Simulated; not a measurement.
```yaml
crystal:
  lattice:
    - [0.00000, 2.69553, 2.69553]
    - [2.69553, 0.00000, 2.69553]
    - [2.69553, 2.69553, 0.00000]
  atoms:
    - { symbol: Ge, position: [0.50000, 0.50000, 0.50000] }
    - { symbol: Ge, position: [0.75000, 0.75000, 0.75000] }
```

This is germanium held in the diamond structure at 15 GPa, relaxed with PBEsol. Does r2SCAN give a gap on this cell?

Yes, about 0.57 eV on the k mesh, so it isn't safe to treat this structure as a metal. Real germanium at this pressure is metallic because it changes to the β-tin structure.

Spin-orbit coupling is left out.
